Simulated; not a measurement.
Terminations of the (113) surface of germanium, measured from the surface '1 pair of surface atoms bonded, H on every dangling bond'. Atoms come from or go to: B: alpha boron, C: graphite, Cl: ½ Cl2(g), Ge: germanium, H: ½ H2(g), P: black phosphorus, Si: silicon. ΔE is the energy of forming the row's surface from that one (negative: more stable at these reservoirs); the vacuum level's shift is aligned on the shared bottom. No zero-point or thermal terms. These are constructed structures in small cells; real faces may alloy, dewet or reconstruct in larger ones, and not all known structures of the face are among them. Slabs of about 14 Å with all that they carry, Fermi-Dirac smearing of 0.025 eV. Bottom of the slabs: built like the top, H on every dangling bond, free. Relaxed from the named starts with such symmetry as they have, on meshes of like density; energies extrapolated to zero smearing; no spin-orbit coupling, no U. Spin-polarised runs, if any, are marked in brackets, and their order is one that fits the cell; the others ran without spin. Where a second, spin-polarised start was run, the lower counts. A dash marks a value that is undefined for that row (no clear gap, or no work function of a gapped slab) or was not read reliably on its mesh.

These are PBE (plane waves to 420 eV, PAW) values and carry that method's errors.

```tsv
surface	atoms added per 1x1	ΔE per 1x1 (eV)	slab gap (eV)	shift of the vacuum level (eV)	work function (eV)
unpaired: 0 pairs of surface atoms bonded, no caps (1 Ge–Ge bonds formed)	-2 H	0.87	–	0.15	–
1 pair of surface atoms bonded, P on one of 4 surface atoms (three bonds, no cap there), H on every dangling bond elsewhere	-0.5 Ge, -0.5 H, +0.5 P	…	0.71	0.17	–
1 pair of surface atoms bonded, Si on all atoms bonded under the surface atoms, H on every dangling bond	-2 Ge, +2 Si	…	…	0.01	–
1 pair of surface atoms bonded, C on one of 4 atoms under the surface, Cl on every dangling bond (1 C–Ge bonds formed; like top atoms buckled by 0.6 Å)	+0.5 C, +2 Cl, -0.5 Ge, -2 H	-1.52	0.46	1.66	–
1 pair of surface atoms bonded, no caps [spin start, no net moment]	-2 H	0.80	0.37	0.01	–
1 pair of surface atoms bonded, H on 3 of 4 dangling bonds, none on a paired Ge at depth 0.0 Å [spin, 0.9 μB a cell]	-0.5 H	…	–	0.07	4.65
1 pair of surface atoms bonded, B on one of 4 atoms under the surface, no caps (1 Ge–Ge bonds formed) [spin start, no net moment]	+0.5 B, -0.5 Ge, -2 H	1.49	–	0.06	4.71
1 pair of surface atoms bonded, Si on one of 4 atoms under the surface, H on every dangling bond	-0.5 Ge, +0.5 Si	0.05	0.78	0.00	–
1 pair of surface atoms bonded, Cl on every dangling bond	+2 Cl, -2 H	-2.74	0.73	1.60	–
1 pair of surface atoms bonded, Si on all atoms bonded under the surface atoms, Cl on every dangling bond	+2 Cl, -2 Ge, -2 H, +2 Si	-2.60	0.82	1.67	–
1 pair of surface atoms bonded, Si on one of 4 atoms of the third shell, no caps	-0.5 Ge, -2 H, +0.5 Si	0.82	0.41	0.00	–
1 pair of surface atoms bonded, Cl on a paired Ge at depth 0.0 Å, H on the other 3 dangling bonds	+0.5 Cl, -0.5 H	-0.75	0.77	0.63	–
```

Fill in the missing entries.


- 1 pair of surface atoms bonded, P on one of 4 surface atoms (three bonds, no cap there), H on every dangling bond elsewhere, ΔE per 1x1 (eV): -0.04
- 1 pair of surface atoms bonded, Si on all atoms bonded under the surface atoms, H on every dangling bond, ΔE per 1x1 (eV): 0.12
- 1 pair of surface atoms bonded, Si on all atoms bonded under the surface atoms, H on every dangling bond, slab gap (eV): 0.84
- 1 pair of surface atoms bonded, H on 3 of 4 dangling bonds, none on a paired Ge at depth 0.0 Å [spin, 0.9 μB a cell], ΔE per 1x1 (eV): 0.36
